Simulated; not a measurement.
## H interstitial started within a Sn–Se bond (orthorhombic SnSe host)

The numbers are results of PBE-D3(BJ), PAW (plane waves to 420 eV), not measurements. The supercell holds 72 host sites (1×3×3 repeats of a cell of 8 atoms), with a 2×2×2 shifted k-point sampling for the final energies. Site at the start: on the line between bonded Sn and Se sites (2.77 Å apart in the host), nearer to Se than to Sn. Energies of charged states are corrected for periodic images (point charge plus alignment at distant sites). Dielectric constants: PBE linear response of the host. Host gap at this level: 0.42 eV. Finite-size and sampling errors can reach tenths of an eV here. The semilocal functional narrows the gap, so deep levels can fall outside it. Spin–orbit coupling is left out, which matters for these heavy elements. Each state is the lowest found from its start.

The name describes the start; the neighbours show where the atoms ended.

Charges with a result: +1, 0, −1. Others weren't obtained, and one of them could lie lower, also by skipping a charge.

| charge | moment (μB) | point group | largest move off a lattice site (Å) | neighbours of the last H atom of the defect at the end (Å) | image correction with alignment (eV) |
|---|---|---|---|---|---|
| +1 | not spin-polarised | Cs | 0.71 | Se 1.51, Sn 2.31, Se 2.92, Se 2.92, Sn 3.15, Sn 3.15 | 0.04 |
| 0† | 1.0 | – | 0.50 | Se 1.61, Sn 2.02 | 0.00 |
| −1† | not spin-polarised | – | 0.51 | Sn 1.77, Se 1.99, Se 3.02, Se 3.03 | 0.03 |

† Not settled in this cell, so no level is given: charge 0: level within 0.1 eV of a band edge or past it; charge −1: level within 0.1 eV of a band edge or past it.

Point groups are those of the whole cell at tolerances of 0.03 and 0.1 Å ("near" where only the looser one holds); none is given for unsettled states.

No other site or start that was run ended lower by more than 0.1 eV.

Flagged in the runs: a host whose relaxation on this sampling wasn't shown to rest, a strain field that reaches the edge of the cell.
